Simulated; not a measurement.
```yaml
crystal:
  lattice:
    - [3.97880, 4.03870, 0.00100]
    - [-3.96224, 4.02200, 0.00030]
    - [0.00074, 0.00162, 7.90378]
  atoms:
    - { symbol: Na, position: [0.01789, 0.00097, 0.99871] }
    - { symbol: K, position: [0.00525, 0.99797, 0.49894] }
    - { symbol: Na, position: [0.53102, 0.52275, 0.99912] }
    - { symbol: Na, position: [0.52952, 0.51641, 0.49860] }
    - { symbol: Ta, position: [0.51151, 0.00857, 0.24649] }
    - { symbol: Nb, position: [0.51251, 0.00835, 0.75234] }
    - { symbol: Nb, position: [0.01649, 0.50378, 0.24768] }
    - { symbol: Ta, position: [0.01619, 0.50272, 0.74844] }
    - { symbol: O, position: [0.46895, 0.95925, 0.99894] }
    - { symbol: O, position: [0.49646, 0.03204, 0.49900] }
    - { symbol: O, position: [0.99892, 0.53598, 0.99911] }
    - { symbol: O, position: [0.96623, 0.47472, 0.49910] }
    - { symbol: O, position: [0.26218, 0.72073, 0.27142] }
    - { symbol: O, position: [0.26399, 0.71865, 0.72584] }
    - { symbol: O, position: [0.71806, 0.26540, 0.22311] }
    - { symbol: O, position: [0.71800, 0.26545, 0.77425] }
    - { symbol: O, position: [0.21510, 0.22377, 0.23414] }
    - { symbol: O, position: [0.21421, 0.22204, 0.76445] }
    - { symbol: O, position: [0.75359, 0.76309, 0.25398] }
    - { symbol: O, position: [0.75476, 0.76374, 0.74475] }
```

Calculation: PBE (plane waves to 420 eV, PAW). Spin–orbit coupling is left out; the runs are not spin-polarised; PBE gaps are too small against experiment. Its k-point mesh 4×4×3, Fermi–Dirac width 0.01 eV.

Q: Give the composition and order of this alloy cell, and its volume, bond lengths and gap.

A: A 20-atom cell of (K,Na)(Nb,Ta)O3 started in the perovskite structure, site fractions K 0.250, Na 0.750, Nb 0.500, Ta 0.500, short-range order -0.33 among the nearest K/Na sites and -1.0 among the nearest Nb/Ta sites (0 is random, a negative value favours unlike neighbours), space group P1 at the end.
```
Quantity                                                                                         Result
---------------------------------------------------------  --------------------------------------------
volume per atom                                                                                12.65 Å³
Na–O bonds (within 1.22 times the sum of covalent radii)   2.631 Å on average, from 2.484 to 2.802 (18)
Na–Ta pairs (within 1.22 times the sum of covalent radii)  3.450 Å on average, from 3.369 to 3.532 (12)
Na–Nb pairs (within 1.22 times the sum of covalent radii)  3.448 Å on average, from 3.365 to 3.523 (12)
K–O bonds (within 1.22 times the sum of covalent radii)    2.841 Å on average, from 2.697 to 3.100 (12)
PBE gap over the mesh and listed points off it                                                  2.20 eV
```
